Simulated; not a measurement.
# Li2ZrO3 (C2/c, No. 15)

Calculation: LDA (PAW).

Numerical settings: plane-wave cutoff 500 eV, 10×10×8 k mesh (along the axes of the cell as run), gaussian smearing 0.02 eV, scalar-relativistic PAW data made under PBE.

Cell (relaxed at this level):

Li2ZrO3 has the monoclinic space group C2/c (No. 15), Pearson symbol mS24. Lattice parameters: a = 5.231 Å, b = 8.934 Å, c = 5.296 Å, α = 90.00°, β = 111.06°, γ = 90.00°. Li1 on 4e is coordinated by 6 O at 2.124–2.182 Å (octahedral). Li2 on 4e has 2 O at 2.032 Å and 2 O at 2.157 Å and 2 O at 2.272 Å (octahedral). Zr on 4e sees 6 O at 2.054–2.103 Å (octahedral). O1 on 4c is coordinated by 2 Zr at 2.054 Å and 4 Li at 2.157–2.170 Å (octahedral). O2 on 8f is surrounded by 4 Li at 2.032–2.272 Å and 2 Zr at 2.072–2.103 Å (octahedral). (Neighbours: up to the widest gap in distance over summed covalent radii, below 1.35, at either atom; cation-cation and far metal-metal contacts left out.)
(The calculation used a cell of 12 atoms; values per cell refer to that cell.)

- band gap = 3.86 eV (on the SCF k mesh)

Note: the volume lies 5 % below that of the published cell.

Spin–orbit coupling is not included.

Static lattice: no zero-point or thermal effects.

Cost on a shared machine: about 8 core-minutes (a rough figure).
